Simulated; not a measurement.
A structure of germanene on germanene on germanene on germanene (facing Ge atop Ge, held by symmetry; germanene a predicted or substrate-bound sheet, here free) off equilibrium:

```xyz
8
Lattice="4.0208 0.0000 0.0000 -2.0104 3.4821 0.0000 0.0000 0.0000 30.7700" Properties=species:S:1:pos:R:3 pbc="T T T"
Ge     0.0000     2.3214     9.0000
Ge     2.0104     1.1607     9.6800
Ge     2.0104     1.1607    13.0300
Ge     0.0000     0.0000    13.7100
Ge    -2.0104     3.4821    17.0600
Ge     0.0000     2.3214    17.7400
Ge     0.0000     2.3214    21.0900
Ge     2.0104     1.1607    21.7700
```

Method: PBE+D3(BJ) (plane waves to 420 eV, PAW). Spin–orbit coupling is left out. Its k-point mesh 12×12×1, Fermi–Dirac width 0.05 eV. A dipole correction is on.

What forces act on the atoms (eV/Å, in the order given)?


```tsv
atom	Fx	Fy	Fz
Ge1	0.000	0.000	-0.080
Ge2	0.000	0.000	0.604
Ge3	0.000	0.000	-0.595
Ge4	0.000	0.000	0.649
Ge5	0.000	0.000	-0.649
Ge6	0.000	0.000	0.595
Ge7	0.000	0.000	-0.604
Ge8	0.000	0.000	0.080
```
